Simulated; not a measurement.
Base system: LiCl in the rock salt structure (space group Fm-3m, No. 225).

```
CELL_PARAMETERS angstrom
      0.00000     2.57519     2.57519
      2.57519     0.00000     2.57519
      2.57519     2.57519     0.00000
ATOMIC_POSITIONS crystal
  Li 0.00000 0.00000 0.00000
  Cl 0.50000 0.50000 0.50000
```

Cartesian axes are those of the cell as printed.

The values are results of Kohn–Sham DFT with the PBE functional, run with PAW and 420 eV plane waves, spin-orbit coupling left out, not measurements.

For the base:

The band gap is 6.26 eV.

Now apply this change: a pure shear with ε_xy = ε_yx = 0.0143, atoms relaxed at fixed cell.

Problem. What happens to the stress?

Solution. The stress (xx, yy, zz, yz, xz, xy; compression positive) comes out as (0.03, 0.03, -0.01, 0.00, 0.00, -0.71) GPa.

Problem. What does the calculation give for the band gap after the change?

Solution. The band gap falls by 0.09 eV (6.26 eV → 6.17 eV).

The cells carry an imposed strain or load. No phonon test of stability was made.
